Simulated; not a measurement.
Output of an unnamed-code run (abridged):

```
WARN dft: RAYON_NUM_THREADS=1 ignored (pool sized by the plan → 1); use --threads N
Pseudopotentials: kind: paw
Pseudopotential: Cs, paw, valence charge 9
Pseudopotential: Hg, paw, valence charge 20
Crystal: 8 atoms, lattice volume = 377.166 Å³
Basis set: ecut = 420.4159175005146 eV, 7397 PW (Γ)
Bands: 70, of which v1, the nominal top of the filled ones, is band 58 counted from 1 (57 counted from 0)
Symmetry: 2 space group operations
Space group: P-1 (ITA 2), of the structure as read, at distance tolerance 7.2e-5 Å
k-points: 14 of 27
PAW frozen core: Cs, regenerated for the run's functional, and the local potential with it
PAW frozen core: Hg, regenerated for the run's functional, and the local potential with it
Initial density: superposition of atomic densities (chi_scale 0.1, normalization cell, long waves kept (reshape's long-wave potential 0.02 eV rms))
Initial wavefunctions: pseudopotential atomic-orbital guess
Eigensolver: davidson
Functional: x = slater, c = lda
SCF iter   1: F=—  HF=-76128.000729 eV  |F-HF|=—  |Δ(HF+E_count)|=         —  Δρ=6.26e-2  dr2=4.06e1  ethr=3.10e-3  ⟨swp⟩=9.4  Hψ=4381  notcnv=0
all-band conjugate gradients solve this SCF's bands
preconditioner: auto → LDOS
SCF iter   2: F=—  HF=-76124.757760 eV  |F-HF|=—  |Δ(HF+E_count)|=    3.24e0  Δρ=7.28e-2  dr2=2.08e1  ethr=3.10e-3  ⟨swp⟩=5.0  Hψ=2686  notcnv=0  defer=62
SCF iter   3: F=—  HF=-76117.911816 eV  |F-HF|=—  |Δ(HF+E_count)|=    6.85e0  Δρ=6.08e-3  dr2=3.35e-1  ethr=3.10e-3  ⟨swp⟩=3.9  Hψ=2207  notcnv=0  defer=65
SCF iter   4: F=—  HF=-76117.812558 eV  |F-HF|=—  |Δ(HF+E_count)|=   9.93e-2  Δρ=2.42e-3  dr2=7.46e-2  ethr=2.88e-4  ⟨swp⟩=4.1  Hψ=1828  notcnv=0  defer=61
SCF iter   5: F=—  HF=-76117.800464 eV  |F-HF|=—  |Δ(HF+E_count)|=   1.21e-2  Δρ=1.75e-3  dr2=1.66e-2  ethr=6.43e-5  ⟨swp⟩=2.4  Hψ=1398  notcnv=0  defer=61
SCF iter   6: F=—  HF=-76117.795514 eV  |F-HF|=—  |Δ(HF+E_count)|=   4.95e-3  Δρ=4.35e-4  dr2=9.53e-4  ethr=1.43e-5  ⟨swp⟩=2.0  Hψ=1677  notcnv=0  defer=61
SCF iter   7: F=—  HF=-76117.795544 eV  |F-HF|=—  |Δ(HF+E_count)|=   3.01e-5  Δρ=2.11e-4  dr2=2.18e-4  ethr=8.22e-7  ⟨swp⟩=2.0  Hψ=1687  notcnv=0  defer=61
SCF iter   8: F=—  HF=-76117.795480 eV  |F-HF|=—  |Δ(HF+E_count)|=   6.41e-5  Δρ=4.63e-5  dr2=1.83e-5  ethr=1.88e-7  ⟨swp⟩=2.0  Hψ=1285  notcnv=0  defer=61
SCF iter   9: F=—  HF=-76117.795807 eV  |F-HF|=—  |Δ(HF+E_count)|=   3.26e-4  Δρ=1.32e-5  dr2=9.53e-7  ethr=1.58e-8  ⟨swp⟩=2.0  Hψ=1333  notcnv=0  defer=61
SCF iter  10: F=-76117.795807 eV  HF=-76117.795807 eV  |F-HF|=1.05e-8  |Δ(HF+E_count)|=   1.17e-7  Δρ=3.90e-6  dr2=8.38e-8  ethr=8.62e-11  ⟨swp⟩=15.7  Hψ=5916  notcnv=0
SCF 1 converged in 10 iterations: F = -76117.795807 eV  dr2 = 8.38e-8
SCF converged after 10 iterations
Free energy (F): -76117.795807 eV
Harris-Foulkes:  -76117.795807 eV  (|F-HF|=1.05e-8)
Internal energy: -76117.764015 eV  (E = F + TS)
E sigma→0 (E₀):  -76117.779911 eV
Entropy (-TS):   -0.031792 eV (-3.974 meV/atom)
Fermi energy:    6.791744 eV
--- Per-component energies (eV) ---
  E_band       = -2409.219164
  E_kinetic    = 2879.950013
  E_local      = -18162.827230  (includes V_loc(G=0)·N_el)
  E_nonlocal   = 462.113972
  E_hartree    = 7923.750676
  E_xc         = -1545.627809
  E_vxc        = -1545.166156  (∫ρ·V_xc dr)
  E_paw        = -58256.890112  (= ΣΔE_a)
  E_vpaw       = -1890.791590  (= ΣTr[D̂ρ^β])
  E_aug_tail   = 0.001548  (compensation charges beyond the density's cutoff)
  E_ewald      = -9421.621891
  E_core_change = 3.386818  (= ΣΔE_core)
  E_smearing   = -0.031792  (= −TS)
  E_closure    = 0.000000  (closes the sum)
  Σ components = -76117.795807   (vs F -76117.795807, Δ=0.00e0)
--- Forces (eV/Å), atoms counted from 1 ---
  atom   1  Cs     0.03616124     0.00521372     0.02383127
  atom   2  Cs    -0.03616124    -0.00521372    -0.02383127
  atom   3  Cs    -0.03879245    -0.03542519     0.03623180
  atom   4  Cs     0.03879245     0.03542519    -0.03623180
  atom   5  Hg     0.09541230    -0.01578774     0.17299679
  atom   6  Hg    -0.09541230     0.01578774    -0.17299679
  atom   7  Hg    -0.11134925     0.13645596     0.02898016
  atom   8  Hg     0.11134925    -0.13645596    -0.02898016
  max |Σ_I F_I| component: 0.00e0 eV/Å
--- Stress (GPa, compression-positive) ---
       -1.070765       0.046888      -0.082111
        0.046888      -1.205295      -0.003527
       -0.082111      -0.003527      -1.274436
  P = ⅓ Tr σ = -1.1835 GPa (-11.835 kbar)
  The stress holds the Pulay correction. Without it, at fixed plane waves, as pw.x and ABINIT print it: P = -1.1944 GPa
--- Band table (eV; the first three rows and the last of 14) ---
  k-point 0: bands = ["-108.7193", "-108.7192", "-108.7110", "-108.7109", "-56.9221", "-56.9217", "-56.9154", "-56.9144", "-56.9000", "-56.8990", "-56.8969", "-56.8932", "-56.8783", "-56.8763", "-56.8701", "-56.8688", "-16.4243", "-16.3785", [...]
  k-point 1: bands = ["-108.7193", "-108.7192", "-108.7110", "-108.7109", "-56.9221", "-56.9217", "-56.9154", "-56.9144", "-56.9000", "-56.8990", "-56.8969", "-56.8932", "-56.8783", "-56.8763", "-56.8701", "-56.8688", "-16.4172", "-16.3799", [...]
  k-point 2: bands = ["-108.7193", "-108.7192", "-108.7110", "-108.7109", "-56.9221", "-56.9217", "-56.9154", "-56.9144", "-56.9000", "-56.8990", "-56.8969", "-56.8932", "-56.8783", "-56.8763", "-56.8701", "-56.8688", "-16.4132", "-16.3898", [...]
  k-point 13: bands = ["-108.7193", "-108.7192", "-108.7110", "-108.7109", "-56.9221", "-56.9217", "-56.9154", "-56.9144", "-56.9000", "-56.8990", "-56.8969", "-56.8932", "-56.8783", "-56.8763", "-56.8701", "-56.8688", "-16.3991", "-16.3956", [...]
```

The structure:

```
CELL_PARAMETERS angstrom
      7.17696     0.00000     0.00000
     -0.22672     7.51247     0.00000
     -1.79163    -2.38048     6.99534
ATOMIC_POSITIONS crystal
  Cs 0.75721 0.34052 0.55139
  Cs 0.24279 0.65948 0.44861
  Cs 0.31213 0.21193 0.86098
  Cs 0.68787 0.78807 0.13902
  Hg 0.81114 0.89539 0.71290
  Hg 0.18886 0.10461 0.28710
  Hg 0.13512 0.75270 0.94632
  Hg 0.86488 0.24730 0.05368
```

Problem. What input produced this log?

Solution. Other spellings and defaults could give the same log, and not every line can be read from it. The input that was run (DFT, LDA (PW92), plane waves, PAW files made with PBE):

Unnamed-code input:
```yaml
# CsHg
crystal:
  lattice:
    - [7.17696300, 0.00000000, 0.00000000]
    - [-0.22671800, 7.51247000, 0.00000000]
    - [-1.79162800, -2.38048200, 6.99533800]
  atoms:
    - { symbol: Cs, position_ang: [4.36938038, 1.24557231, 3.85715942] }
    - { symbol: Cs, position_ang: [0.78923662, 3.88641569, 3.13817858] }
    - { symbol: Cs, position_ang: [0.64954124, -0.45742963, 6.02284611] }
    - { symbol: Cs, position_ang: [4.50907576, 5.58941763, 0.97249189] }
    - { symbol: Hg, position_ang: [4.34126914, 5.02954490, 4.98697646] }
    - { symbol: Hg, position_ang: [0.81734786, 0.10244310, 2.00836154] }
    - { symbol: Hg, position_ang: [-0.89635281, 3.40193844, 6.61982826] }
    - { symbol: Hg, position_ang: [6.05496981, 1.73004956, 0.37550974] }
basis:
  ecutwfc: 30.9 Ry
kpoints:
  mp_grid:
    grid: [3, 3, 3]
hamiltonian:
  xc: lda
  pseudopotentials:
    paw: { folder: ./paw }
    kind: paw
scf:
  occupations:
    method: gaussian
    width: 0.0073 Ry
output:
  forces: true
  eigenvalues: true
  stress: true
```

The starting cell comes from a database of computed structures (which also holds hypothetical and non-ambient phases and stackings), without a prior relaxation at this level. Its lattice was rescaled by a random factor within 2.5 % of one. Spin-orbit coupling is off. The unnamed code's pressure includes its estimate of the finite-basis (Pulay) stress.

The unnamed code is an electronic-structure program.
